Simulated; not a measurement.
Spacing of the highest filled and lowest empty level at the zone centre in eight small model glasses of hand-chosen composition and density, fast-quenched (anions pushed apart in CHGNet runs), each at its PBE geometry, by PBE and by r2SCAN (plane waves, PAW). The cells are the first eight to finish that balance their formal charges, show no moments and no lower geometry on charging where those were tested, and have a gap at both levels; defect levels can set the spacings.

| cell | quench by | pressure (GPa) | levels at the gap | PBE (eV) | experiment, tabulated (eV) |
|---|---|---|---|---|---|
| Ti20O43Al2 | CHGNet | 3.1 | localised at the filled edge | 2.69 | - |
| Si30N44Ge3 | CHGNet | -1.2 | localised at the filled edge | 2.00 | - |
| Al52O78 | ab initio MD | 0.0 | localised at the filled edge | 2.85 | - |
| Hf18O39W | CHGNet | 0.3 | localised at both edges | 3.27 | - |
| Ga24O37Ca | CHGNet | 1.7 | localised at the filled edge | 1.53 | - |
| Si24O51La2 | CHGNet | 0.5 | localised at both edges | 4.60 | - |
| Ti20O45P2 | CHGNet | 2.4 | localised at the filled edge | 2.58 | - |
| Hf18O39Mo | CHGNet | 2.5 | localised at both edges | 2.01 | - |

Question: What does r2SCAN give, and how does it move these values against PBE?

Answer: Ti20O43Al2 3.01, Si30N44Ge3 2.39, Al52O78 3.47, Hf18O39W 3.61, Ga24O37Ca 2.06, Si24O51La2 5.22, Ti20O45P2 2.89, Hf18O39Mo 2.22 eV. It raises them by +0.21 to +0.62 eV, +0.42 eV on average. A straight line through the eight gives r2SCAN = 1.07 × PBE +0.24 eV, with a scatter of 0.13 eV.
